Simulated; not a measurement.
The parent structure is SnTe in the rock salt structure (space group Fm-3m, No. 225; a = 6.4093 Å). Axes: x, y, z lie along the cube axes.

(Cell as relaxed with PBE.)

Levels (PAW, earlier PAW set): PBE (420 eV, no spin-orbit coupling); r2SCAN (500 eV, scalar-relativistic without spin-orbit coupling).

Each level relaxes its own structure.

```tsv
base	PBE	r2SCAN
volume per atom	32.91 Å³	32.33 Å³
lattice parameter a	6.409 Å	6.371 Å
band gap	0.05 eV	0.13 eV
```

It is then changed as follows: the symmetric strain tensor [0.0127 0.0002 0.0028; 0.0002 0.0082 0.0121; 0.0028 0.0121 -0.0071], atoms relaxed at fixed cell.

| quantity | PBE | r2SCAN |
|---|---|---|
| pressure (mean of the normal stresses, compression positive) | -0.5 GPa | [?] |
| energy relative to the base (free energy F) | +4.2 meV/atom | [?] |
| shortest interatomic distance | 3.182 Å | [?] |
| band gap | zero | [?] |

Q: What does r2SCAN give?

A: 
- pressure (mean of the normal stresses, compression positive), r2SCAN: -0.5 GPa
- energy relative to the base (free energy F), r2SCAN: +4.6 meV/atom
- shortest interatomic distance, r2SCAN: 3.163 Å
- band gap, r2SCAN: zero

PBE's energy relative to the base lies 0.4 meV/atom below r2SCAN's; PBE's shortest interatomic distance lies 0.019 Å above r2SCAN's (0.6 %); the two agree on the pressure and band gap. Neither level is exact; r2SCAN is the comparison here, not a measurement.

With Te present, leaving out spin-orbit coupling can change the band edges. Stability against distortions was not tested. The final runs are not spin-polarised. The zero or small gap of SnTe can change with the level of theory.
